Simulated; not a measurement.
The reference is GaN in the CsCl type structure (space group Pm-3m, No. 221; a = 2.703 Å; a hypothetical phase, not in the database extracts checked; relaxed with 0.1 eV smearing). Axes: x, y, z lie along the cube axes.

All numbers come from PBEsol, no SOC.

A first run, uniaxial strain ε_yy = −1.49 %, gives secant values C11 ≈ 300 GPa and C12 ≈ 120 GPa from its stress (both rounded to two figures). A second run applies biaxial strain +2.25 %, plane normal [001], relaxed out of plane.

**Question.** What does linear elasticity predict for −ε⊥/ε∥ in the second run, and what does the run give?

**Answer.** Linear elasticity with these rounded constants: 2 C12/C11 = 0.80. The run gives 0.73; a good part of the difference comes from C12 having been rounded up, the rest from nonlinear terms at these strains and numerical noise.

No phonon test of stability was made. All final runs are without spin polarisation.
